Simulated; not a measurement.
Structures of equal composition on the (100) surface of rock-salt TiC: Zr on all Ti sites of the second plane; Zr on all Ti sites of the top plane. The slabs share one bottom face, and each structure is named by its start. These are constructed structures in small cells; real faces may alloy, dewet or reconstruct in larger ones, and not all known structures of the face are among them. Slabs of about 13 Å with all that they carry, Fermi-Dirac smearing of 0.1 eV. Bottom of the slabs: a bare face, its two planes held. Relaxed from the named starts with such symmetry as they have, on meshes of like density; energies extrapolated to zero smearing; no spin-orbit coupling, no U. Spin-polarised runs, if any, are marked in brackets, and their order is one that fits the cell; the others ran without spin.

Host crystal: rock-salt TiC, a metal or without a clear band gap (PBE).

All values below come from PBE (plane waves to 420 eV, PAW).

### Question
Rank these by energy per 1x1 cell (lowest first), as PBE gives it.

### Answer
Zr on all Ti sites of the top plane (0.000 eV), Zr on all Ti sites of the second plane (0.271 eV)
